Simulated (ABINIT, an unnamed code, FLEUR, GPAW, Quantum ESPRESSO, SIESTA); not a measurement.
## One structure in several programs: ZnO (P6_3mc, 4 atoms in the cell)

Self-consistent single point, at a second geometry (lattice scaled by 0.98). First geometry:

```
ZnO
1.0
    3.23735     0.00000     0.00000
   -1.61868     2.80363     0.00000
    0.00000     0.00000     5.22206
Zn O
2 2
Cartesian
  1.61868   0.93454   2.61411
  0.00000   1.86909   0.00308
  1.61868   0.93454   4.59395
  0.00000   1.86909   1.98292
```

Shared settings, as the unnamed code writes them: kpoints.mp_grid.grid = 8 8 5; scf.occupations.method = fermi_dirac; scf.occupations.width = 0.02 eV. Potentials and cutoffs stand in the table.

```json
[
 {"code": "SIESTA", "model": "GGA PBE, numerical atomic orbitals DZP, PseudoDojo PBE standard norm-conserving potentials (rewritten from UPF to PSML)", "ΔF from the first geometry (meV/atom)": "18.8", "pressure (GPa)": "10.16", "gap on the mesh (eV)": "1.236", "cutoff": "grid 300 Ry"},
 {"code": "GPAW", "model": "PBE, GPAW PAW datasets PBE (gpaw-data 1.0.1)", "ΔF from the first geometry (meV/atom)": "47.3", "pressure (GPa)": "–", "gap on the mesh (eV)": "0.876", "cutoff": "950 eV"},
 {"code": "FLEUR", "model": "PBE, all-electron FLAPW (FLEUR), scalar-relativistic valence", "ΔF from the first geometry (meV/atom)": "43.2", "pressure (GPa)": "–", "gap on the mesh (eV)": "0.909", "cutoff": "Kmax 4.7 1/bohr"},
 {"code": "unnamed code", "model": "PBE, PAW files", "ΔF from the first geometry (meV/atom)": "46.3", "pressure (GPa)": "15.72", "gap on the mesh (eV)": "0.882", "cutoff": "default"},
 {"code": "Quantum ESPRESSO", "model": "PBE, GBRV 1.5 ultrasoft (PBE) pseudopotentials", "ΔF from the first geometry (meV/atom)": "49.5", "pressure (GPa)": "16.29", "gap on the mesh (eV)": "0.908", "cutoff": "50 Ry"},
 {"code": "ABINIT", "model": "PBE, PAW (JTH v2.0 PBE PAW)", "ΔF from the first geometry (meV/atom)": "44.7", "pressure (GPa)": "15.36", "gap on the mesh (eV)": "0.879", "cutoff": "30 Ha"}
]
```

A dash marks a value that a program does not give, or that is left out as unsure.

Gaps are read on the mesh.

The spread over the programs that give each value: ΔF from the first geometry within 30.7 meV/atom; pressure within 6.13 GPa; gap on the mesh within 0.360 eV.

SIESTA uses small atom-centred bases, whose incompleteness enters pressures, forces and empty levels differently from a plane-wave cutoff. FLEUR treats all electrons, but the usual bases taken here (sphere radii, linearisation, local orbitals, empty states) were not tested for convergence, so the values are no reference for the others. The unnamed code's pressure is given at a fixed set of plane waves, as the other plane-wave codes print theirs; with its correction for the finite basis it is 16.21 GPa (the shift of 0.50 GPa shows how far the cutoff is from converged). The pressure of GPAW is left out: its cutoff lies under the one at which its stress was checked. In the pressure, SIESTA (by 5.56) lies more than 1 GPa from the median of the plane-wave programs. In the gap, SIESTA (by 0.356) lies more than 0.12 eV from the median of the plane-wave programs.

The starting cell comes from a database of computed structures (which also holds hypothetical and non-ambient phases and stackings), without a prior relaxation at this level. For this run, on top of that: lattice scaled by 0.98.

Left out of this page: CP2K (unsound by tests on forces, stress, charge or solver warnings).

Keys are those of the unnamed code.
